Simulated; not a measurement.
```xyz
16
Lattice="-0.0090 6.3665 6.3665 6.3575 0.0000 6.3575 6.3575 6.3575 0.0000" Properties=species:S:1:pos:R:3 pbc="T T T"
Cd     0.1183    -0.1053    -0.1053
Cd     3.2840     3.0604    -0.1053
Cd     3.2840    -0.1053     3.0604
Cd     6.3592     3.1771     3.1771
Cd    -0.0873     3.2660     3.2660
Cd     3.1634     6.3729     3.3856
Cd     3.1634     3.3856     6.3729
Cd     6.1506     6.3729     6.3729
Te     1.5732     1.6056     1.6056
Te     4.7390     4.7972     1.5874
Te     4.7390     1.5874     4.7972
Te     7.9488     4.7972     4.7972
S      1.5893     4.7635     4.7635
S      4.7728     7.9470     4.7635
S      4.7728     4.7635     7.9470
Te     7.9594     7.9343     7.9343
```

The mixing enthalpy is taken against the end members in the zinc blende type (which need not be the stable form of CdS), relaxed in the same cell and mesh.

Level of theory: PBE (plane waves to 420 eV, PAW). No spin–orbit coupling; with elements this heavy it can move edges by tenths of an eV. Its k-point mesh 4×4×4, Fermi–Dirac width 0.01 eV.

Q: Give the composition and order of this alloy cell, and its volume, bond lengths, mixing enthalpy and gap.

A: A 16-atom cell of Cd(Te,S) started in the zinc blende structure, site fractions Te 0.625, S 0.375, short-range order -0.07 among the nearest mixed sites of the first mixed sublattice (0 is random, a negative value favours unlike neighbours), space group R3m at the end, an ordered arrangement that its symmetry holds.
volume per atom: 32.19 Å³
Cd–Te bonds (within 1.22 times the sum of covalent radii): 2.831 Å on average, from 2.787 to 2.876 (20)
Cd–S bonds (within 1.22 times the sum of covalent radii): 2.641 Å on average, from 2.584 to 2.701 (12)
mixing enthalpy per site of the mixed sublattice: 86 meV
departure of the mean lattice parameter from Vegard's line: under 0.15 %, inside the noise of the relaxations
PBE gap over the mesh and listed points off it: 0.14 eV
gap bowing from this cell (PBE): 2.6 eV
